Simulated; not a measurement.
**hypothetical rock salt ZrSi with two functionals, uniaxial strain ε_xx = −2.66 %**

Start from ZrSi in the rock salt structure (space group Fm-3m, No. 225; a = 5.3973 Å; a hypothetical phase, not in the database extracts checked; relaxed with 0.1 eV smearing). Axes: x, y, z lie along the cube axes.

(Cell as relaxed with PBE.)

Levels (PAW, earlier PAW set): PBE (420 eV, no spin-orbit coupling); PBEsol (420 eV, without spin-orbit coupling).

Each level relaxes its own structure.

```json
[
 {"base": "volume per atom", "PBE": "19.65 Å³", "PBEsol": "19.06 Å³"},
 {"base": "lattice parameter a", "PBE": "5.397 Å", "PBEsol": "5.342 Å"},
 {"base": "band gap", "PBE": "zero", "PBEsol": "zero"}
]
```

The change: the cell is compressed by 2.66 % along x with no lateral relaxation, atoms relaxed at fixed cell.

| quantity | PBE | PBEsol |
|---|---|---|
| stress (xx, yy, zz, yz, xz, xy; compression positive) | (8.1, 1.1, 1.1, 0.0, 0.0, 0.0) GPa | ___ |
| energy relative to the base (free energy F) | +13 meV/atom | ___ |
| shortest interatomic distance | 2.627 Å | ___ |
| band gap | zero | ___ |

Problem. Given the PBE results, estimate those of PBEsol.

Solution. 
- stress (xx, yy, zz, yz, xz, xy; compression positive), PBEsol: (8.8, 1.0, 1.0, 0.0, 0.0, 0.0) GPa
- energy relative to the base (free energy F), PBEsol: +13 meV/atom
- shortest interatomic distance, PBEsol: 2.600 Å
- band gap, PBEsol: zero

PBE's shortest interatomic distance lies 0.027 Å above PBEsol's (1.0 %); the two agree on the energy relative to the base and band gap. Neither level is exact; PBEsol is the comparison here, not a measurement.

Whether these cells are dynamically stable was not tested. The final runs are not spin-polarised.
